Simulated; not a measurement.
The parent structure is MoS2 in the 2H-MoS2 type structure (space group P6_3/mmc, No. 194; layered, stacked along the Cartesian z axis).

```xyz
6
Lattice="3.1732 0.0000 0.0000 -1.5866 2.7481 0.0000 0.0000 0.0000 12.4370" Properties=species:S:1:pos:R:3 pbc="T T T"
Mo     0.0000     1.8320     3.1092
Mo     1.5866     0.9160     9.3277
S      0.0000     1.8320     7.7719
S      1.5866     0.9160     1.5534
S      1.5866     0.9160     4.6651
S      0.0000     1.8320    10.8836
```

Level of theory: r2SCAN+rVV10/PAW, no spin-orbit coupling, earlier PAW set.

Base values:

```
Item                                 Result
---------------  --------------------------
Volume per atom                    18.08 Å³
Hole mass        0.69, 0.69, 0.87 mₑ (at Γ)
```

Perturbation: cell and atoms relaxed at a pressure of 1.8 GPa.

Task: What happens to the volume per atom and hole mass?

Result: The volume per atom shrinks by 0.64 Å³ (18.08 Å³ → 17.44 Å³); the hole mass (principal values) becomes 0.59, 0.59, 0.94 mₑ (at Γ) (base: 0.69, 0.69, 0.87 mₑ (at Γ)).

The levels and masses belong to the bands next to the band gap. Load acts through the strain it causes; cell and atoms are relaxed under it. Masses are band curvatures over ±0.01 Å⁻¹ around the edge. Whether these cells are dynamically stable was not tested.
